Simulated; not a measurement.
Cd(OH)2 (P-3m1, No. 164; cell taken from a computed entry), treated with PBE-D3(BJ) (PAW).

Settings: plane-wave cutoff 500 eV, scalar-relativistic PAW data made under PBE.

Computed at the level's own relaxed cell.

Problem. What does this level give for the equilibrium volume per atom, lattice parameter a and lattice parameter c?

Solution. 
equilibrium volume per atom: 10.02 Å³/atom
lattice parameter a: 3.546 Å
lattice parameter c: 4.599 Å

Note: the relaxation could not lower the start's symmetry, so the cell can be a saddle point above a distorted one.

Computed values are for the static lattice.

Computing time: very roughly 90 core-seconds.

The program is a first-principles code.
